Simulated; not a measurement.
How far PBE and PBEsol part for NiO, ↑↓ start, q = (0, 0, 1/2), 4 atoms

The reference is NiO in the rock salt structure (space group Fm-3m, No. 225; a = 4.217 Å; ferromagnetic).

(Cell as relaxed with PBE.)

Levels (PAW, earlier PAW set): PBE (420 eV, no spin-orbit coupling); PBEsol (420 eV, no SOC).

Each level relaxes its own structure.

```json
[
 {"base": "volume per atom", "PBE": "9.38 Å³", "PBEsol": "8.72 Å³"},
 {"base": "lattice parameter a", "PBE": "4.217 Å", "PBEsol": "4.117 Å"},
 {"base": "band gap", "PBE": "zero", "PBEsol": "zero"},
 {"base": "largest site moment", "PBE": "1.46 μB", "PBEsol": "1.04 μB"}
]
```

The change: the moments start antiparallel in the pattern ↑↓ in a 4-atom cell (cell doubled with q = (0, 0, 1/2) in the reciprocal basis of the base), and the cell is relaxed again.

```json
[
 {"quantity": "shortest interatomic distance", "PBE": "2.097 Å", "PBEsol": "…"},
 {"quantity": "largest site moment", "PBE": "1.37 μB", "PBEsol": "…"},
 {"quantity": "band gap", "PBE": "0.95 eV", "PBEsol": "…"},
 {"quantity": "magnetic state", "PBE": "antiferromagnetic (moments cancel)", "PBEsol": "…"}
]
```

Problem. Predict the PBEsol column.

Solution. 
- shortest interatomic distance, PBEsol: 2.060 Å
- largest site moment, PBEsol: 1.29 μB
- band gap, PBEsol: 0.74 eV
- magnetic state, PBEsol: antiferromagnetic (moments cancel)

PBE's shortest interatomic distance lies 0.0363 Å above PBEsol's (1.8 %); PBE's largest site moment lies 0.08 μB above PBEsol's; PBE's band gap lies 0.21 eV above PBEsol's; the two agree on the magnetic state. Neither level is exact; PBEsol is the comparison here, not a measurement.

The magnetic state is the one reached from the starting moments; the real material's order can differ, and small cells can't hold many antiferromagnetic ones. Stability against distortions was not tested. No Hubbard U is applied, and correlation can decide whether such a compound is a metal. A gap here joins edges of opposite spin (a spin-flip gap). In its common phase, real NiO is an antiferromagnetic insulator at low temperature.
